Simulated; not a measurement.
Input and output of a self-consistent single point for RbH (Fm-3m, 2 atoms in the cell) (unnamed code).

Level of theory: LDA (PW92), default PAW files made with PBE (plane waves; the unnamed code).

The change in words: lattice scaled by 0.98; kpoints.mp_grid.grid: 7 7 7 → 6 6 6. Reference geometry:
```
CELL_PARAMETERS angstrom
      0.00000     2.98906     2.98906
      2.98906     0.00000     2.98906
      2.98906     2.98906     0.00000
ATOMIC_POSITIONS crystal
  Rb 0.50000 0.50000 0.50000
  H  0.00000 0.00000 0.00000
```

Reference input (self-consistent single point, DFT, LDA (PW92), plane waves, default PAW files made with PBE): basis.ecutwfc = 420 eV; kpoints.mp_grid.grid = 7 7 7; hamiltonian.xc = lda; hamiltonian.pseudopotentials = {kind: paw} (the program's default PAW files); scf.occupations.method = fixed. This run's input differs from it in these lines:

Unnamed-code input:
```diff
@@ -2,5 +2,5 @@
   lattice:
-    - [0.000000, 2.989060, 2.989060]
-    - [2.989060, 0.000000, 2.989060]
-    - [2.989060, 2.989060, 0.000000]
+    - [0.000000, 2.929279, 2.929279]
+    - [2.929279, 0.000000, 2.929279]
+    - [2.929279, 2.929279, 0.000000]
   atoms:
@@ -12,3 +12,3 @@
   mp_grid:
-    grid: [7, 7, 7]
+    grid: [6, 6, 6]
 hamiltonian:
```

Output, abridged:

```
SCF iter   1: F=—  HF=-3186.796426 eV  |F-HF|=—  |Δ(HF+E_count)|=         —  Δρ=9.24e-3  dr2=4.26e-2  ethr=1.77e-3  ⟨swp⟩=5.4  Hψ=950  notcnv=0  defer=27
all-band conjugate gradients solve this SCF's bands
preconditioner: auto → none
SCF iter   2: F=—  HF=-3186.782370 eV  |F-HF|=—  |Δ(HF+E_count)|=   1.41e-2  Δρ=2.01e-3  dr2=1.43e-3  ethr=4.26e-4  ⟨swp⟩=1.6  Hψ=283  notcnv=0  defer=28
SCF iter   3: F=—  HF=-3186.781994 eV  |F-HF|=—  |Δ(HF+E_count)|=   3.76e-4  Δρ=6.29e-4  dr2=1.00e-4  ethr=1.43e-5  ⟨swp⟩=2.0  Hψ=187  notcnv=0  defer=28
SCF iter   4: F=—  HF=-3186.781977 eV  |F-HF|=—  |Δ(HF+E_count)|=   1.68e-5  Δρ=6.04e-5  dr2=7.54e-7  ethr=1.00e-6  ⟨swp⟩=2.0  Hψ=176  notcnv=0  defer=26
SCF iter   5: F=—  HF=-3186.781976 eV  |F-HF|=—  |Δ(HF+E_count)|=   1.18e-6  Δρ=7.93e-6  dr2=8.46e-9  ethr=7.54e-9  ⟨swp⟩=2.0  Hψ=223  notcnv=0  defer=24
SCF iter   6: F=-3186.781976 eV  HF=-3186.781976 eV  |F-HF|=4.97e-10  |Δ(HF+E_count)|=  9.51e-10  Δρ=1.45e-6  dr2=7.89e-10  ethr=8.46e-11  ⟨swp⟩=5.2  Hψ=800  notcnv=0
SCF 1 converged in 6 iterations: F = -3186.781976 eV  dr2 = 7.89e-10
Free energy (F): -3186.781976 eV
Internal energy: -3186.781976 eV  (E = F + TS)
E sigma→0 (E₀):  -3186.781976 eV
Fermi energy:    2.593269 eV
--- Forces (eV/Å), atoms counted from 1 ---
  atom   1  Rb    -0.00000000     0.00000000    -0.00000000
  atom   2  H     -0.00000000     0.00000000     0.00000000
--- Stress (GPa, compression-positive) ---
       -0.509404       0.000000      -0.000000
       -0.000000      -0.509404       0.000000
        0.000000       0.000000      -0.509404
  P = ⅓ Tr σ = -0.5094 GPa (-5.094 kbar)
  The stress holds the Pulay correction. Without it, at fixed plane waves, as pw.x and ABINIT print it: P = -0.5407 GPa
```

The run converged in 6 iterations. Against the reference run the free energy drops by 8.5 meV/atom, the pressure goes from -1.19 to -0.51 GPa and the gap on the mesh goes from 2.844 to 2.465 eV. The two gaps don't show the effect of compression alone: both meshes are centred on Γ, and the even one holds the zone-boundary points X and L, which the odd one misses, so the band edges are sampled at different k-points.

The starting cell comes from a database of computed structures (which also holds hypothetical and non-ambient phases and stackings), without a prior relaxation at this level. Its lattice was rescaled by up to half a per cent. For this run, on top of that: lattice scaled by 0.98. The unnamed code's pressure includes its estimate of the finite-basis (Pulay) stress.
